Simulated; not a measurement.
For HfO2 (Pnma, No. 62, 12 atoms in the cell; start mp-741; a measured phase of this formula has another space group), PBEsol (plane waves, PAW) gives:

| Property | Value |
|---|---|
| equilibrium volume per atom | 9.79 Å³/atom |
| cohesive energy | 8.09 eV/atom |
| band gap | 3.29 eV |

**Question.** What does r²SCAN+rVV10 (PAW) give for the same quantities?

**Answer.** 
- equilibrium volume per atom: 9.82 Å³/atom (increases by 0.3 %)
- cohesive energy: 7.90 eV/atom (shrinks by 0.19 eV/atom)
- band gap: 3.93 eV (increases by 0.64 eV)

Changes are worked out from the printed values.

Unless a cell is named, each level is at its own relaxed cell (PBEsol 9.79, r²SCAN+rVV10 9.82 Å³/atom).

Levels without +SOC leave out spin–orbit coupling, which shifts energies and cells of such heavy elements.

Spin–orbit coupling is included only where a level's name says +SOC; with heavier elements it mostly lowers gaps and can invert bands. Density-functional gaps are differences of (generalised) Kohn–Sham levels.

Caveats: the relaxation could not lower the start's symmetry, so the cell can be a saddle point above a distorted one (PBEsol, r²SCAN+rVV10). The program's density-functional and Hartree–Fock values are scalar-relativistic unless marked +SOC, with PAW data made under PBE.

A start named mp-… is a Materials Project structure, which need not be a measured phase.
